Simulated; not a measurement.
Consider the following.

```xyz
6
Lattice="0.0000 3.3668 3.3668 3.3668 0.0000 3.3668 3.3668 3.3668 0.0000" Properties=species:S:1:pos:R:3 pbc="T T T"
Zr     0.0000     0.0000     0.0000
Cu     1.6834     1.6834     1.6834
Cu     4.2032     4.2032     4.2032
Cu     2.5304     2.5304     4.2032
Cu     2.5304     4.2032     2.5304
Cu     4.2032     2.5304     2.5304
```

No spin polarisation.

Calculations: PBEsol (plane waves to 420 eV, PAW, scalar-relativistic without spin-orbit coupling). Γ-centred 12×12×12 mesh, Fermi–Dirac width 0.05 eV.

Q: Predict the band gap, pressure and space group.

A: The band gap is zero, the pressure is 4.1 GPa and the space group comes out as F-43m (No. 216).

The cells carry an imposed strain or load. Stability against distortions was not tested. The final runs are not spin-polarised. The cell was made from ZrCu5 (space group F-43m, No. 216) by this change: isotropic strain −0.81 %.

The program is a quantum-chemistry and plane-wave code.
